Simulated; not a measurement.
A run: hypothetical Pm-3n Ge with a change (biaxial strain +0.97 %, plane normal [110], relaxed out of plane); PBEsol, spin-orbit coupling left out.

Input:

Input:
```yaml
crystal:
  lattice:
    - [5.3742369648, 0, 0]
    - [0, 7.600318803, 0]
    - [0, 3.8001594015, 3.7453982652]
  atoms:
    - { symbol: Ge, position: [0.5, 0, 0.25] }
    - { symbol: Ge, position: [0.5, 0, 0.75] }
    - { symbol: Ge, position: [0.25, 0.5, 0.5] }
    - { symbol: Ge, position: [0.75, 0.5, 0.5] }
    - { symbol: Ge, position: [0, 0.75, 0.75] }
    - { symbol: Ge, position: [0, 0.25, 0.25] }
    - { symbol: Ge, position: [0, 0, 0] }
    - { symbol: Ge, position: [0.5, 0.5, 0] }
basis: { ecutwfc: 420, ecutrho_ratio: 4, xc_grid: 2, fft_grid_basis: typed }
kpoints: { mp_grid: { grid: [9, 9, 9] } }
hamiltonian:
  xc: pbesol
  dispersion: none
  pseudopotentials: { kind: paw }
scf: { occupations: { method: fermi_dirac, width: 0.05 } }
relax: { f_tol: 0.005, max_steps: 50, cell: { stress_tol: 0.01, fix: [a, b, gamma] } }
output: { forces: true, stress: true }
checkpoint: { write: state.ck, write_every: 1000 }
```

Output (explanatory and most iteration lines left out):

```
Relaxation: its limit of steps is 50 (relax.max_steps)
Pseudopotential: Ge, paw, valence charge 14
Crystal: 8 atoms, lattice volume = 152.984 Å³
Basis set: ecut = 420 eV, 2957 PW (Γ), exchange–correlation on 72×108×72 points (8 copies of the dense FFT grid, shifted against one another)
Bands: 68, of which v1, the nominal top of the filled ones, is band 56 counted from 1 (55 counted from 0)
Symmetry: 8 space group operations
Space group: Cccm (ITA 66), of the structure as read, at distance tolerance 5.3e-5 Å
k-points: 125 of 729
Functional: x = pbesol(κ = 0.804, μ = 0.12345679012345678), c = pbesol(β = 0.046)
SCF iter   1: F=—  HF=-34025.341151 eV  |F-HF|=—  |Δ(HF+E_count)|=         —  Δρ=1.46e-3  dr2=1.51e-3  ethr=1.77e-3  ⟨swp⟩=5.9  Hψ=30328  notcnv=0  defer=11
SCF iter   2: F=—  HF=-34025.336754 eV  |F-HF|=—  |Δ(HF+E_count)|=   4.40e-3  Δρ=6.50e-4  dr2=3.26e-4  ethr=1.35e-6  ⟨swp⟩=2.0  Hψ=16887  notcnv=0  defer=143
SCF 1 converged in 7 iterations: F = -34025.336878 eV  dr2 = 1.17e-8
relax step   1: F+E_penalty+E_count = -34025.33687814 eV  Δ(F+E_penalty+E_count) = +0.000e0 eV  max|allowed force component| = 1.066e-2 eV/Å  Δτ_max = 0.0000 Å  P = -1.000 GPa  Ω = 152.984 Å³  fix = [a, b, gamma]  reactions: a -0.959, b -0.937 GPa  (7 SCF iters, dr2 threshold 1.00e-7 eV, accepted)
[... steps on the carried basis left out ...]
relax step   7: F+E_penalty+E_count = -34025.35562141 eV  Δ(F+E_penalty+E_count) = -3.355e-5 eV  max|allowed force component| = 4.218e-5 eV/Å  Δτ_max = 0.0001 Å  P = +0.413 GPa  Ω = 150.127 Å³  energy of the carried Pulay correction = +4.984e-4 eV  fix = [a, b, gamma]  reactions: a +0.340, b +0.901 GPa  (4 SCF iters, dr2 threshold 6.89e-9 eV, accepted)
Crystal: 8 atoms, lattice volume = 150.127 Å³
SCF iter   1: F=—  HF=-34025.355002 eV  |F-HF|=—  |Δ(HF+E_count)|=         —  Δρ=1.19e-5  dr2=4.95e-8  ethr=1.71e-8  ⟨swp⟩=2.5  Hψ=48022  notcnv=0
SCF iter   2: F=—  HF=-34025.355100 eV  |F-HF|=—  |Δ(HF+E_count)|=   9.87e-5  Δρ=1.13e-5  dr2=8.50e-8  ethr=4.42e-11  ⟨swp⟩=2.0  Hψ=15564  notcnv=0
SCF 8 converged in 7 iterations: F = -34025.355100 eV  dr2 = 8.19e-13
SCF converged after 7 iterations
Free energy (F): -34025.355100 eV
Internal energy: -34025.326464 eV  (E = F + TS)
E sigma→0 (E₀):  -34025.340782 eV
Entropy (-TS):   -0.028636 eV (-3.580 meV/atom)
Fermi energy:    11.140722 eV
--- Forces (eV/Å), atoms counted from 1 ---
  atom   1  Ge    -0.00000000     0.00003099     0.00000427
  atom   2  Ge     0.00000000    -0.00003099    -0.00000427
  atom   3  Ge     0.00000000     0.00000000     0.00000000
  atom   4  Ge     0.00000000     0.00000000     0.00000000
  atom   5  Ge     0.00000000     0.00003099    -0.00000427
  atom   6  Ge     0.00000000    -0.00003099     0.00000427
  atom   7  Ge     0.00000000     0.00000000    -0.00000000
  atom   8  Ge    -0.00000000     0.00000000     0.00000000
--- Stress (GPa, compression-positive) ---
        0.342025       0.000000       0.000000
        0.000000       0.904338       0.000000
        0.000000       0.000000       0.003433
  P = ⅓ Tr σ = 0.4166 GPa (4.166 kbar)
--- Relaxed structure (7 steps of the walk, 7 accepted, 1 SCFs on fresh bases) ---
  cell:  # Å, volume = 150.1267 Å³
    - [5.3742369648, 0.0, 0.0]
    - [0.0, 7.600318803, 0.0]
    - [0.0, 3.8001594015, 3.6754398499051257]
  atoms:
    - { symbol: Ge, position: [0.5000000000000001, 0.020619070240922965, 0.22848542077924905] }
    - { symbol: Ge, position: [0.5000000000000001, -0.02061907024092302, 0.7715145792207511] }
    - { symbol: Ge, position: [0.25000000000000006, 0.5, 0.5000000000000001] }
    - { symbol: Ge, position: [0.7500000000000002, 0.5, 0.5000000000000001] }
    - { symbol: Ge, position: [-4.3710538371667817e-35, 0.7491044910201718, 0.7715145792207511] }
    - { symbol: Ge, position: [-1.2353739027380896e-35, 0.250895508979828, 0.22848542077924905] }
    - { symbol: Ge, position: [-2.5792367317789574e-35, 1.4056649151734142e-20, 2.894758035638726e-20] }
    - { symbol: Ge, position: [0.5000000000000001, 0.5000000000000001, 2.8947580356387315e-20] }
```

Without a gap, meshes like the base's 9×9×9 leave anisotropic stresses uncertain by several tenths of a GPa, and small strain energies with them. No phonon test of stability was made. Under biaxial strain +0.97 %, plane normal [110], relaxed out of plane the cell ends slightly below the base's energy and with in-plane stress of the wrong sign for a stretched cell, and some atoms have moved off their starting sites. This hints that the base may not be a stable minimum at this level, but the mesh error can be as large as these effects, so a denser mesh is needed to settle it. The cell was made from Ge (space group Pm-3n, No. 223; a hypothetical phase, not in the database extracts checked) by this change: biaxial strain +0.97 %, plane normal [110], relaxed out of plane.
